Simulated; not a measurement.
## SnO: response to strain

Take SnO in the litharge type structure (space group P4/nmm, No. 129; a = 3.8371 Å, c = 4.7586 Å; layered, stacked along the Cartesian z axis) as the base. Axes: x, y, z lie along a, b, c of the conventional cell.

Strains are applied to the cell and any free atomic positions relax; under biaxial strain the out-of-plane vector relaxes too; under stress the whole cell relaxes.

Levels (PAW): PBE-D3(BJ) (420 eV, no SOC); r2SCAN+rVV10 (500 eV, scalar-relativistic without spin-orbit coupling).

The base cell above is that of PBE-D3(BJ); each level relaxes its own structures.

| case | band gap, PBE-D3(BJ) | band gap, r2SCAN+rVV10 |
|---|---|---|
| biaxial strain −0.73 %, plane normal [001] | zero | ___ |
| biaxial strain −0.38 %, plane normal [001] | zero | zero |
| biaxial strain +1.21 %, plane normal [001] | 0.18 eV | ___ |
| biaxial strain +1.80 %, plane normal [001] | 0.27 eV | ___ |
| isotropic strain +1.97 % | 0.44 eV | 0.54 eV |
| isotropic strain +5.69 % | 1.14 eV | 1.32 eV |
| uniaxial strain ε_xx = −0.65 % | zero | ___ |
| uniaxial strain ε_yy = +4.26 % | 0.36 eV | 0.44 eV |
| uniaxial stress, 3 GPa compression along x | zero | ___ |
| tensor shear ε_yz = +1.38 % | zero | under 0.05 eV |
| uniaxial stress, 2 GPa compression along x | zero | under 0.05 eV |
| uniaxial stress, 5 GPa tension along x | 0.30 eV | ___ |

Question: Complete the table.

Answer: 
- biaxial strain −0.73 %, plane normal [001], band gap, r2SCAN+rVV10: zero
- biaxial strain +1.21 %, plane normal [001], band gap, r2SCAN+rVV10: 0.23 eV
- biaxial strain +1.80 %, plane normal [001], band gap, r2SCAN+rVV10: 0.33 eV
- uniaxial strain ε_xx = −0.65 %, band gap, r2SCAN+rVV10: zero
- uniaxial stress, 3 GPa compression along x, band gap, r2SCAN+rVV10: 0.10 eV
- uniaxial stress, 5 GPa tension along x, band gap, r2SCAN+rVV10: 0.43 eV

The two levels differ by at most 0.18 eV. Near ties aside, they put the cases in the same order.

The k-meshes were 12 × 12 × 10 for PBE-D3(BJ) and 9 × 9 × 7 for r2SCAN+rVV10; the latter is rather coarse for a case with no gap. Stability under load was not tested beyond the relaxation. No other phases were tried; the real material may already have changed phase under such loads. The final runs are not spin-polarised. Whether a small gap is open or closed can change with the level of theory.
